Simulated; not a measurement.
Worked sum: formation energy of LiF (distorted rock salt, I4/mmm) from the elements

Subject: the formation energy of LiF (distorted rock salt, I4/mmm) from the elements. Reaction: Li (bcc) + 1/2 F2 (gas) → LiF (distorted rock salt). Negative: the products are lower in energy. The value is per atom of the solid.

LiF (distorted rock salt, I4/mmm), 4 atoms in the cell, strained: lattice held at the given values. Conventional cell: a = 2.7720 Å, b = 2.7720 Å, c = 4.0986 Å, α = 90.00°, β = 90.00°, γ = 90.00°.

Method: PAW, neutral cells at 0 K with nuclei at rest, on structures from PBE. The program runs with its PAW set soft_1. A dispersion term (D3(BJ), or D4 for r2SCAN) was computed beside these levels and is taken off wherever the name lacks it.

Total energies of the cells in eV, at zero smearing width. They compare only within one column; the weights balance every element.

| cell | atoms | weight | PBE |
|---|---|---|---|
| LiF (distorted rock salt) | 4 | +1 | -2032.30856 |
| Li (bcc) | 1 | −2 | -204.68744 |
| F2 (gas) | 2 | −1 | -1611.20111 |

PBE: (-2032.30856) − 2 × (-204.68744) − (-1611.20111) = -11.733 eV; dividing by 4 atoms gives -2.93 eV/atom.

What follows from the PBE value: A formula unit of LiF has 2 atoms, so it forms with -2.9331 × 2 = -5.866 eV, or -566.0 kJ/mol at 96.485 kJ/mol per eV.
